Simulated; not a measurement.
# Nb vacancy + H interstitial (bcc Nb host)

Calculation: PBE, PAW (plane waves to 420 eV). Details: 54-site cell; 4×4×4 shifted k-points; start: the Nb site; off centre in the vacancy; finite-size errors of tenths of an eV; the relaxation kept the symmetry of the starting site; relaxed from one start, so a lower configuration may exist.

Neighbours after relaxation, in Å: of the emptied site: H 1.45; of the H atom: Nb 1.95, Nb 2.28, Nb 2.28, Nb 2.28, Nb 2.28.

Formation energies E_f are those of the neutral cell. Chemical conditions: host crystal and elements as references (Δμ(Nb) = 0.00 eV, Δμ(H) = 0.00 eV; H taken from its element, since no compound that bounds it was computed at this level; only phases computed here count, gases as isolated molecules at 0 K). Reference phases: H: H2 molecule in a box, Nb: bcc Nb.

The name describes the start; the neighbours show where the atoms ended.

| charge | moment (μB) | point group | largest move off a lattice site (Å) | E_f, host crystal and elements as references (eV) |
|---|---|---|---|---|
| 0 | not spin-polarised | C4v | 0.09 | 2.11 |

Point groups are those of the whole cell at tolerances of 0.03 and 0.1 Å ("near" where only the looser one holds); none is given for unsettled states.
